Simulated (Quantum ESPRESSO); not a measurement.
Several settings converged on the (001) slab of KCl (cut from a parent of space group no. 225; 4 atoms in the cell)

```xyz
4
Lattice="4.4344 0.0000 0.0000 -4.4344 4.4344 0.0000 0.0000 0.0000 17.1355" Properties=species:S:1:pos:R:3 pbc="T T T"
Cl    -2.2172     2.2172    10.1355
Cl     0.0000     0.0000     7.0000
K      0.0000     0.0000    10.1355
K     -2.2172     2.2172     7.0000
```

Base method: PBE, PseudoDojo standard norm-conserving (PBE) pseudopotentials (plane waves; Quantum ESPRESSO).

Base settings: ecutwfc = 75 Ry; occupations = smearing; smearing = fd; degauss = 0.00147 Ry; mixing_mode = local-TF; potentials = {Cl: Cl.upf, K: K.upf}; K_POINTS = automatic 4 4 1 0 0 0; conv_thr = 1e-08 Ry; mixing_beta = 0.3.

The count of work is k-points × plane waves × bands × iterations; it is no time. Core times come from one kind of shared machine, to one figure; runs under 30 s give none.

**The vacuum**

The free-energy differences in this table are sizes, without their sign. At 3.0 Å the slab and its images nearly close up into the bulk crystal, which lies lower in energy than the separated slab.

The mesh stays at the base's, so the ladder's end is converged at best in this setting alone.

Only quantities that move along the ladder and can be compared are tabulated.

```tsv
vacuum between outermost atoms (Å)	free energy less the last step's (meV/atom)	largest difference of a force vector from the last step's (eV/Å)	gap on the mesh (eV)	count of work / last
3.0	90.90	0.228	5.216	0.093
5.0	0.73	0.030	4.550	0.17
7.0	0.14	0.002	4.591	0.21
14.0	0.00	0.001	4.893	0.39
30.0	0.00	0.000	4.901	1.0
```

Smallest vacuum between outermost atoms (Å) that holds the forces within 0.01 eV/Å of the last step, with all finer ones: 7.0, at 0.21 of the last step's count of work; the step before is off by 0.030 eV/Å.

Smallest vacuum between outermost atoms (Å) that holds the free energy within 2 meV/atom of the last step, with all finer ones: 5.0, at 0.17 of the last step's count of work; the step before is off by 91 meV/atom.

Smallest vacuum between outermost atoms (Å) that holds the gap on the mesh within 0.02 eV of the last step, with all finer ones: 14.0, at 0.39 of the last step's count of work; the step before is off by 0.31 eV.

**The plane-wave cutoff**

The mesh stays at the base's, so the ladder's end is converged at best in this setting alone.

Only quantities that move along the ladder and can be compared are tabulated.

| ecutwfc | free energy less the last step's (meV/atom) | count of work / last | core time / last (rough) |
|---|---|---|---|
| 38 Ry | 245.60 | 0.20 | 0.1 |
| 52 Ry | 20.62 | 0.32 | 0.2 |
| 75 Ry | 0.13 | 0.55 | 0.5 |
| 112 Ry | 0.00 | 1.0 | 1 |

Coarsest ecutwfc that holds the free energy within 5 meV/atom of the last step, with all finer ones: 75 Ry; the step before is off by 21 meV/atom.

On the base run: the starting cell has typed, rounded lattice constants, without a prior relaxation at this level. The slab is cut from that crystal, and its faces are unrelaxed. Its lattice was rescaled by up to half a per cent. Spin polarisation is off, which suits the closed-shell ions of KCl; a gap of a slab can lie between surface states.
